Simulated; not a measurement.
V2O3: response to strain

Base system: V2O3 in the corundum structure (space group R-3c, No. 167; ferromagnetic in a low-moment state, about 0.9 μB per V where high-spin V³⁺ would have 2).

```xyz
10
Lattice="2.3876 1.3785 4.7446 -2.3876 1.3785 4.7446 0.0000 -2.7570 4.7446" Properties=species:S:1:pos:R:3 pbc="T T T"
V      0.0000     0.0000     9.3985
V      0.0000     0.0000    11.9524
V      0.0000     0.0000     4.8354
V      0.0000     0.0000     2.2815
O      0.8324    -1.3785     5.9308
O     -0.8324     1.3785     8.3031
O      1.6100     0.0316     8.3031
O     -1.6100    -0.0316     5.9308
O      0.7776     1.4101     5.9308
O     -0.7776    -1.4101     8.3031
```

Cartesian axes are those of the cell as printed.

Strains are applied to the cell and any free atomic positions relax; under biaxial strain the out-of-plane vector relaxes too.

Level of theory: plane-wave PAW DFT at the PBEsol level (unnamed code 420 eV), no SOC, earlier PAW set.

Candidates:
(a) strain tensor (xx, yy, zz, yz, xz, xy) = (−1.30, +0.56, −1.33, +0.34, +0.34, −0.18) %
(b) uniaxial strain ε_xx = +1.17 %
(c) biaxial strain +1.19 %, plane normal [001]
(d) isotropic strain −0.76 %

Notes on the quantities. energy relative to the base: free energy F.

Q: Order them by energy relative to the base, highest first.

A: (a) strain tensor (xx, yy, zz, yz, xz, xy) = (−1.30, +0.56, −1.33, +0.34, +0.34, −0.18) % (+5.6 meV/atom), (d) isotropic strain −0.76 % (+4.0 meV/atom), (c) biaxial strain +1.19 %, plane normal [001] (+2.6 meV/atom), (b) uniaxial strain ε_xx = +1.17 % (+1.4 meV/atom)

The magnetic state is the one reached from the starting moments; the real material's order can differ, and small cells can't hold many antiferromagnetic ones. Without a gap, meshes like the base's 12×12×12 leave anisotropic stresses uncertain by several tenths of a GPa, and small strain energies with them. Whether these cells are dynamically stable was not tested. No Hubbard U is applied, and correlation can decide whether such a compound is a metal. The base started in P-1 and relaxed to R-3c at this level.
